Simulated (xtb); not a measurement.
xtb 6.7.1, GFN1-xTB: W(NMe)(NtBu)(NH2)(NMe2) (C[N]=[W]([NH2])(=[N]C(C)(C)C)[N](C)C), 32 atoms. The geometry is a generated start, not checked to be a minimum at this level.

```yaml
run_flags: --grad
method: GFN1-xTB
"--acc": 1 (default)
"--etemp (K)": 300 (default)
basis_functions: 94
valence_electrons: 74
```

Charge 0 and multiplicity 1 are set for this test and not shown to be the ground state.

One run each on 1 thread. Values of broydamp tried: 0.02, 0.05, 0.1, 0.2, 0.4 (default), 0.6, 0.8, 1.

Which value of broydamp needs the fewest SCC iterations, and what happens away from it?

Fewest SCC iterations, within one of each other: 0.2 with 12, 0.4 (default) with 11, 0.6 with 12. The count rises to 19 at 0.02. All converge to one solution.

| broydamp | SCC iterations | end |
|---|---|---|
| 0.02 | 19 | same solution |
| 0.05 | 16 | same solution |
| 0.1 | 15 | same solution |
| 0.2 | 12 | same solution |
| 0.4 (default) | 11 | same solution |
| 0.6 | 12 | same solution |
| 0.8 | 13 | same solution |
| 1 | 14 | same solution |
